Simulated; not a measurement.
A 109-atom cell of O interstitial in fcc Al, charge 0, off equilibrium (a step of a relaxation). The numbers are results of PBE, PAW (plane waves to 420 eV), not measurements. 4×4×4 shifted k-points, no spin polarisation. The relaxation began from host sites. No random moves were made, so the site's symmetry is held. Other starts of this defect can end lower.

```
109
Lattice="12.126 0.000 0.000 0.000 12.126 0.000 0.000 0.000 12.126" Properties=species:S:1:pos:R:3 pbc="T T T"
Al     0.003     0.003    -0.016
Al    -0.031     2.052     1.990
Al     2.052    -0.031     1.990
Al     2.018     2.018    -0.016
Al    -0.031    -0.031     4.073
Al     0.003     2.018     6.079
Al     2.018     0.003     6.079
Al     2.052     2.052     4.073
Al    -0.002    -0.002     8.090
Al    -0.002     2.023    10.099
Al     2.023    -0.002    10.099
Al     2.023     2.023     8.090
Al    -0.009     4.052    -0.010
Al    -0.002     6.069     2.019
Al     2.018     4.058     2.024
Al     2.020     6.061     0.000
Al     0.003     4.058     4.039
Al     0.001     6.061     6.063
Al     2.030     4.052     6.073
Al     2.023     6.069     4.044
Al     0.001     4.042     8.082
Al    -0.001     6.064    10.104
Al     2.020     4.042    10.107
Al     2.022     6.064     8.085
Al     0.001     8.086     0.000
Al     0.003    10.089     2.024
Al     2.023     8.078     2.019
Al     2.030    10.095    -0.010
Al    -0.002     8.078     4.044
Al    -0.009    10.095     6.073
Al     2.020     8.086     6.063
Al     2.018    10.089     4.039
Al    -0.001     8.083     8.085
Al     0.001    10.104    10.107
Al     2.022     8.083    10.104
Al     2.020    10.104     8.082
Al     4.052    -0.009    -0.010
Al     4.058     2.018     2.024
Al     6.069    -0.002     2.019
Al     6.061     2.020     0.000
Al     4.058     0.003     4.039
Al     4.052     2.030     6.073
Al     6.061     0.001     6.063
Al     6.069     2.023     4.044
Al     4.042     0.001     8.082
Al     4.042     2.020    10.107
Al     6.064    -0.001    10.104
Al     6.064     2.022     8.085
Al     4.037     4.037     0.005
Al     4.042     6.061     2.022
Al     6.061     4.042     2.022
Al     6.061     6.061     0.003
Al     4.052     4.052     4.051
Al     4.046     6.065     6.067
Al     6.065     4.046     6.067
Al     6.064     6.064     4.043
Al     4.046     4.046     8.086
Al     4.039     6.061    10.107
Al     6.061     4.039    10.107
Al     6.062     6.062     8.083
Al     4.046     8.082    -0.004
Al     4.052    10.095     2.013
Al     6.064     8.083     2.021
Al     6.065    10.101    -0.004
Al     4.042     8.086     4.041
Al     4.037    10.110     6.058
Al     6.061     8.085     6.060
Al     6.061    10.104     4.041
Al     4.039     8.085     8.082
Al     4.046    10.101    10.103
Al     6.062     8.085    10.106
Al     6.061    10.108     8.082
Al     8.086     0.001     0.000
Al     8.078     2.023     2.019
Al    10.089     0.003     2.024
Al    10.095     2.030    -0.010
Al     8.078    -0.002     4.044
Al     8.086     2.020     6.063
Al    10.095    -0.009     6.073
Al    10.089     2.018     4.039
Al     8.083    -0.001     8.085
Al     8.083     2.022    10.104
Al    10.104     0.001    10.107
Al    10.104     2.020     8.082
Al     8.082     4.046    -0.004
Al     8.083     6.064     2.021
Al    10.095     4.052     2.013
Al    10.101     6.065    -0.004
Al     8.086     4.042     4.041
Al     8.085     6.061     6.060
Al    10.110     4.037     6.058
Al    10.104     6.061     4.041
Al     8.085     4.039     8.082
Al     8.085     6.062    10.106
Al    10.101     4.046    10.103
Al    10.108     6.061     8.082
Al     8.085     8.085     0.003
Al     8.086    10.104     2.022
Al    10.104     8.086     2.022
Al    10.110    10.110     0.005
Al     8.083     8.083     4.043
Al     8.082    10.101     6.067
Al    10.101     8.082     6.067
Al    10.095    10.095     4.051
Al     8.085     8.085     8.083
Al     8.085    10.108    10.107
Al    10.108     8.085    10.107
Al    10.101    10.101     8.086
O      1.010     1.010     3.031
```

### Question
Which atoms (counted from 1) feel the largest forces, and how much energy is released from this step to the end of the relaxation?

### Answer

```
atom     Fx     Fy     Fz  size (eV/Å)
----  -----  -----  -----  -----------
Al2   -1.00   1.00  -1.00         1.73
Al3    1.00  -1.00  -1.00         1.73
Al8    1.00   1.00   1.00         1.73
Al5   -1.00  -1.00   1.00         1.73
```
From this step on, relaxation lowers the energy by 0.30 eV.
